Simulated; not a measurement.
The starting structures come from a database of crystals and need not be the phases stable at ambient conditions.

 Where the default PAW files enter, the runs use the earlier of the program's two default sets.

Input:

```yaml
crystal:
  lattice:
    - [2.87725, 0.00000, 0.00000]
    - [-1.43862, 2.49177, 0.00000]
    - [1.43862, 0.83059, 2.34926]
  atoms:
    - { symbol: Al, position: [0.00000, 0.50000, 0.50000] }
    - { symbol: N, position: [0.00000, 0.00000, 0.00000] }
```

Space group of this cell: Fm-3m, rock salt. The cell is taken as given; by r2SCAN its mean pressure is -6.3 GPa.

Calculation: r2SCAN (plane waves, PAW).

The current runs along the normal of the first two printed vectors; no spin-orbit coupling. Scaled by the factor s: both lengths across the current (ions clamped). Meshes 14×14×14 and 12×12 across the current in all rows.

| s | mean pressure (GPa) | slowest mid-gap decay constant κ (1/Å) |
|---|---|---|
| 0.98 | 4.7 | ? |
| 1.00 | -6.3 | 0.315 |
| 1.02 | -15.5 | 0.297 |

Task: Take the slope of the slowest mid-gap decay constant κ against ln s from the two given rows, extrapolate to s = 0.98, and say what the run there gives.

Result: Slope = (0.297 − 0.315) / ln 1.02 = -0.909 1/Å. The line gives 0.315 + (-0.909) × ln 0.98 = 0.333 1/Å. The run gives 0.331 1/Å, 0.002 1/Å under the line, 13 % of the predicted step.
